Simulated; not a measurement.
Start of a relaxation of (Ga,In)As alloy cell GaInAs2 (zinc blende start), prepared with a machine-learned potential:

```
CELL_PARAMETERS angstrom
      0.00102     5.98103     5.98121
      5.98100     0.00070     5.98152
      5.98256     5.98290    -0.00086
ATOMIC_POSITIONS crystal
  Ga 0.99717 0.00210 0.99968
  In 0.99492 0.00340 0.49915
  In 0.99662 0.49896 0.00113
  In 0.99844 0.49797 0.50359
  Ga 0.50115 0.00108 0.00066
  Ga 0.49918 0.00149 0.49889
  In 0.50339 0.49667 0.99786
  Ga 0.50579 0.49499 0.49851
  As 0.13632 0.11305 0.11356
  As 0.13471 0.11279 0.63612
  As 0.11831 0.64282 0.11895
  As 0.14611 0.61909 0.61717
  As 0.63044 0.10984 0.13097
  As 0.60815 0.12941 0.63233
  As 0.61213 0.63628 0.13550
  As 0.61303 0.63697 0.61252
```

Level of theory: PBE (plane waves to 420 eV, PAW). Scalar-relativistic, without spin–orbit coupling. Its k-point mesh 4×4×4, Fermi–Dirac width 0.01 eV.

Held fixed: nothing of the cell; free forces relaxed under 0.03 eV/Å.

Question: What does it relax into, and how much energy is released?

Answer: The energy falls by 0.042 eV, and the end has space group P1.

```
CELL_PARAMETERS angstrom
     -0.00611     5.97748     5.96115
      5.97692    -0.00521     5.96025
      5.97159     5.97125     0.00012
ATOMIC_POSITIONS crystal
  Ga 0.00146 0.99902 0.99918
  In 0.99829 0.00108 0.49972
  In 0.99850 0.49916 0.00078
  In 0.99874 0.49923 0.50074
  Ga 0.49982 0.99960 0.99993
  Ga 0.49976 0.99971 0.49981
  In 0.50070 0.49803 0.00012
  Ga 0.49885 0.50102 0.49973
  As 0.13476 0.11509 0.11502
  As 0.13471 0.11512 0.63402
  As 0.12000 0.63969 0.11973
  As 0.13958 0.62026 0.61980
  As 0.63054 0.11059 0.12902
  As 0.61081 0.13013 0.62912
  As 0.61456 0.63453 0.13451
  As 0.61477 0.63464 0.61537
```
